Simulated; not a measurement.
A structure of AlN 3C slid on a shuffle plane (in a parent form that need not be the stable one) off equilibrium:

```yaml
crystal:
  lattice:
    - [3.11347, 0.00000, 0.00000]
    - [-1.55674, 2.69635, 0.00000]
    - [0.31135, 0.00000, 15.25283]
  atoms:
    - { symbol: Al, position: [0.00000, 0.00000, 0.00000] }
    - { symbol: N, position: [0.98750, 0.00000, 0.12500] }
    - { symbol: Al, position: [0.31667, 0.66667, 0.16667] }
    - { symbol: N, position: [0.30417, 0.66667, 0.29167] }
    - { symbol: Al, position: [0.63333, 0.33333, 0.33333] }
    - { symbol: N, position: [0.62083, 0.33333, 0.45833] }
    - { symbol: Al, position: [0.95000, 0.00000, 0.50000] }
    - { symbol: N, position: [0.93750, 0.00000, 0.62500] }
    - { symbol: Al, position: [0.26667, 0.66667, 0.66667] }
    - { symbol: N, position: [0.25417, 0.66667, 0.79167] }
    - { symbol: Al, position: [0.58333, 0.33333, 0.83333] }
    - { symbol: N, position: [0.67083, 0.33333, 0.95833] }
```

Method: PBE (plane waves to 420 eV, PAW). No spin–orbit coupling. Its k-point mesh 9×9×2, Fermi–Dirac width 0.01 eV.

What forces act on the atoms (eV/Å, in the order given)?


```tsv
atom	Fx	Fy	Fz
Al1	-0.065	-0.043	0.085
N2	-0.030	0.001	0.011
Al3	0.005	0.000	-0.009
N4	-0.002	0.000	0.008
Al5	0.000	0.000	-0.008
N6	0.000	0.000	0.008
Al7	0.002	0.000	-0.008
N8	0.009	0.000	0.007
Al9	0.016	0.007	-0.016
N10	0.082	0.056	-0.040
Al11	0.542	0.029	0.120
N12	-0.558	-0.051	-0.157
```
